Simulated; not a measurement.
Consider the surface energy of the V(110) slab, the mean of its two faces. Reaction: 9 V (bcc) → cell A.

A: a slab of V (bcc, Im-3m) cut along (110), 9 atoms, oblique cell of 3.00 × 2.60 Å (6.4 Å²), symmetry Cmmm within 0.02 Å, 16.7 Å thick under 16 Å of vacuum, in-plane vectors held at the crystal's; planes from bottom to top: V × 9; all atoms within 0.5 Å of the crystal's sites, in a cell too small to show a reconstruction; spin state with PBE: no moments.

The program with PAW potentials; structures come from PBE relaxations, nuclei static, no net charge. The program runs with its PAW set soft_1. Other levels take these structures. The lattices are those relaxed with PBE, so at other levels the solids can be strained, which adds to the spread. A dispersion term (D3(BJ), or D4 for r2SCAN) was computed beside these levels and is taken off wherever the name lacks it. Space groups of crystals are read within 0.01 Å.

Measured surface energy, not of this face alone: 2.60 J/m² (average face, approximate extrapolation to 0 K; as tabulated in arXiv:mtrl-th/9602003). It is no value for one ideal face, so it sets the scale and ranks no level.

### Question
What do the levels (PBE, LDA, PBEsol, RPBE) give beside the measured value?

### Answer
```csv
Functional,computed (J/m²),computed less measured
PBE,2.43,-0.17
LDA,2.73,0.13
PBEsol,2.66,0.06
RPBE,2.27,-0.33
```

The levels shown span 0.46 J/m², from RPBE (2.27) to LDA (2.73).
